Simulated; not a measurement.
**WC, response to strain**

Start from WC (space group P-6m2, No. 187; relaxed with 0.1 eV smearing).

```
CELL_PARAMETERS angstrom
      2.92246     0.00000     0.00000
     -1.46123     2.53092     0.00000
      0.00000     0.00000     2.84619
ATOMIC_POSITIONS crystal
  W  0.00000 0.00000 0.00000
  C  0.66667 0.33333 0.50000
```

Cartesian axes are those of the cell as printed.

Strains are applied to the cell and any free atomic positions relax; under biaxial strain the out-of-plane vector relaxes too.

Level of theory: PBE/PAW, without spin-orbit coupling.

Notes on the quantities. pressure: mean of the normal stresses, compression positive; energy relative to the base: free energy F.

```json
[
 {"variant": "base", "pressure": "0.0 GPa", "energy relative to the base": "0 meV/atom", "shortest interatomic distance": "4.171 bohr", "space group": "P-6m2 (No. 187)"},
 {"variant": "biaxial strain −1.34 %, plane normal [001], relaxed out of plane", "pressure": "…", "energy relative to the base": "–", "shortest interatomic distance": "4.147 bohr", "space group": "P-6m2 (No. 187)"},
 {"variant": "isotropic strain −4.02 %", "pressure": "…", "energy relative to the base": "+0.211 eV/atom", "shortest interatomic distance": "4.003 bohr", "space group": "P-6m2 (No. 187)"},
 {"variant": "uniaxial strain ε_xx = +2.00 %", "pressure": "-6.9 GPa", "energy relative to the base": "…", "shortest interatomic distance": "4.180 bohr", "space group": "Amm2 (No. 38)"},
 {"variant": "uniaxial strain ε_zz = −1.05 %", "pressure": "…", "energy relative to the base": "+3.5 meV/atom", "shortest interatomic distance": "4.153 bohr", "space group": "P-6m2 (No. 187)"}
]
```

### Question
Complete the table.

### Answer

- biaxial strain −1.34 %, plane normal [001], relaxed out of plane, pressure: 8.2 GPa
- isotropic strain −4.02 %, pressure: 61.6 GPa
- uniaxial strain ε_xx = +2.00 %, energy relative to the base: +8.8 meV/atom
- uniaxial strain ε_zz = −1.05 %, pressure: 4.7 GPa

Whether these cells are dynamically stable was not tested. All final runs are without spin polarisation.
